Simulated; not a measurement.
PbI$_{2}$ under load (space group P-3m1): band-edge transport data

```
CELL_PARAMETERS angstrom
      4.37040     0.00000     0.00000
     -2.18520     3.78488     0.00000
      0.00000     0.00000     7.14104
ATOMIC_POSITIONS crystal
  Pb 0.00000 0.00000 0.00000
  I  0.66667 0.33333 0.72658
  I  0.33333 0.66667 0.27342
```

These are PBEsol+D3BJ with spin-orbit coupling, rigid bands (plane waves, PAW) values and carry that method's errors. Condition of this run: uniaxial stress zz = -1 GPa (compression positive) (the target of the relaxation). How the cell was made: cell and atoms relaxed with PBEsol+d3bj, then loaded as said.

The band gap comes out as 1.31 eV and the electron conductivity mass (300 K, dilute) is 0.22 (x), 0.22 (y), 1.39 (z) mₑ. The hole conductivity mass (300 K, dilute) is 0.52 (x), 0.52 (y), 0.49 (z) mₑ, the effective density of states N_c (300 K) comes out as 5.5e18 cm⁻³ and the effective density of states N_v (300 K) is 7.8e18 cm⁻³. The density-of-states mass, electrons is 0.37 mₑ, the density-of-states mass, holes comes out as 0.46 mₑ and the Seebeck coefficient, n-type 1e19 cm⁻³, 300 K is -176 μV/K. The Seebeck coefficient, p-type 1e19 cm⁻³, 300 K comes out as 212 μV/K and the best p-type power factor at 300 K for τ = 10 fs (best axis; densities from 1e16 to 1e21 cm⁻³ tried, whether or not they can be reached) comes out as 8.5 μW/(cm·K²) at 3e20 cm⁻³.

Rigid bands; masses and Seebeck coefficients take one relaxation time τ for all states and one kind of carrier; polarons and phonon drag are left out. Geometry: cell and atoms relaxed with PBEsol+D3(BJ).

PBEsol with a dispersion correction tends to overbind, so the cell can be several per cent short, in bad cases over ten, which usually narrows a gap: PbI2 under load (space group P-3m1).
